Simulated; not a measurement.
## CoSi2, pressure series

The parent structure is CoSi₂ in a hypothetical AlB₂-type cell (space group P6/mmm, No. 191; a = 4.119 Å, c = 2.477 Å), not the cubic fluorite-type structure of the real compound.

Cell and atoms are relaxed at each pressure.

All numbers come from PBEsol/PAW, without spin-orbit coupling.

Notes on the quantities. enthalpy: H = E + PV relative to the base's energy.

| variant | enthalpy | volume per atom |
|---|---|---|
| base | – | 12.13 Å³ |
| P = −2 GPa | -0.15 eV/atom | 12.29 Å³ |
| P = −1 GPa | -0.08 eV/atom | 12.21 Å³ |
| P = 0.3 GPa | +0.02 eV/atom | 12.11 Å³ |
| P = 0.7 GPa | +0.05 eV/atom | 12.08 Å³ |
| P = 1.5 GPa | +0.11 eV/atom | 12.02 Å³ |
| P = 3 GPa | +0.23 eV/atom | 11.92 Å³ |
| P = 5 GPa | +0.37 eV/atom | 11.79 Å³ |
| P = 7.5 GPa | +0.56 eV/atom | 11.63 Å³ |
| P = 10 GPa | +0.74 eV/atom | 11.49 Å³ |

Relaxations keep the symmetry of their start, so a distortion to a lower symmetry or another phase is not found. In one run the seeded moments were lost during the SCF. No spin polarisation for CoSi2.
